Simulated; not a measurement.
ZrS2: band gap against strain

ZrS2 (1T layered, P-3m1, 21.814 Å³/atom at rest, c along z) under an equal strain ε along all three axes. PBE-D3(BJ) in a plane-wave DFT program (PAW, default set), 420 eV, 10×10×6 Γ-centred mesh, Fermi-Dirac smearing 0.05 eV; ions are relaxed within the symmetry of each cell. Gaps are the smallest over the k-mesh and a band path, without spin-orbit coupling; in all rows the valence edge lies at Γ and the conduction edge at about 1.2 Å⁻¹ from Γ.

Here s stands for strain and Eg for gap.

| strain (%) | gap (eV) |
|---|---|
| -3.00 | ? |
| -1.50 | 0.44 |
| -1.00 | 0.52 |
| -0.50 | 0.59 |
| 0.00 | 0.66 |

Taking a straight line for Eg over the 4 complete rows: Means: s -0.75000, Eg 0.552. About the means, the sum of products is 0.18250 and the sum of squares of s is 1.2500; the slope is their ratio. Least squares gives Eg = 0.662 + 0.1460·s. Residuals (row less fit): -0.003, 0.004, 0.001, -0.002; standard error 0.004 (degrees of freedom: 2). Over these rows the gap moves by 15 ± 0.3 eV per unit strain, or 4.9 eV per unit of ln V.

### Question
Predict the withheld Eg at s = -3.00 from the fit, and compare with the calculation.

### Answer
Eg = 0.662 + 0.1460 × (-3.0) = 0.224 eV. The calculation gives 0.19 eV, 0.034 eV below the prediction (7.2 % of the range of Eg in the table). The row lies outside the fitted rows, so this is an extrapolation. The fitted rows scatter only by rounding.

Other structures, which can take over under pressure, weren't tried. Rows are the converged runs of the series near zero and its far end; series whose fitted rows scatter by over a few per cent of the range, as at a crossing or softening among them, aren't shown in this form. Most that stay on the fit to the last digits aren't either.
